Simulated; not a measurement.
**Effect of pressure 10 GPa on CaF2**

Start from CaF$_{2}$ in the fluorite structure (space group Fm-3m, No. 225; a = 5.4206 Å).

Now apply this change: cell and atoms relaxed at a pressure of 10 GPa.

All numbers come from PBEsol, PAW, 420 eV (without spin-orbit coupling). Settings: 11×11×11 k-points, 0.05 eV Fermi–Dirac smearing.

* **Volume per atom**: 12.09 Å³ (base 13.27 Å³)
* **Density**: 3.58 g/cm³ (base 3.26 g/cm³)
* **Shortest interatomic distance**: 2.275 Å (base 2.347 Å)
* **Enthalpy H = E + PV relative to the base's energy**: +0.79 eV/atom
* **Band gap**: 7.81 eV (an upper bound: an edge found on the path is not a true extremum; the base alone) (base 7.25 eV)

Final structure:

```yaml
crystal:
  lattice:
    - [0.00000, 2.62711, 2.62711]
    - [2.62711, 0.00000, 2.62711]
    - [2.62711, 2.62711, 0.00000]
  atoms:
    - { symbol: Ca, position: [0.00000, 0.00000, 0.00000] }
    - { symbol: F, position: [0.25000, 0.25000, 0.25000] }
    - { symbol: F, position: [0.75000, 0.75000, 0.75000] }
```

Cost of the whole job for the changed cell (relaxation, final SCF and bands): around 24 core-seconds (rough).

Load acts through the strain it causes; cell and atoms are relaxed under it. Stability against distortions was not tested. Competing high-pressure phases were not computed.
